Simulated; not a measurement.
The reference is CdO in the rock salt structure (space group Fm-3m, No. 225; a = 4.706 Å).

Computed with r2SCAN/PAW, no spin-orbit coupling.

For the base:

Shortest interatomic distance: 2.353 Å
Density: 8.18 g/cm³

One thing is altered: cell and atoms relaxed at a pressure of 30 GPa.

Task: What happens to the shortest interatomic distance and density?

Result: The shortest interatomic distance shrinks by 0.110 Å (2.353 Å → 2.243 Å); the density rises by 1.27 g/cm³, from 8.18 g/cm³ to 9.45 g/cm³.

Load acts through the strain it causes; cell and atoms are relaxed under it. Stability against distortions was not tested. No other phases were tried under pressure.
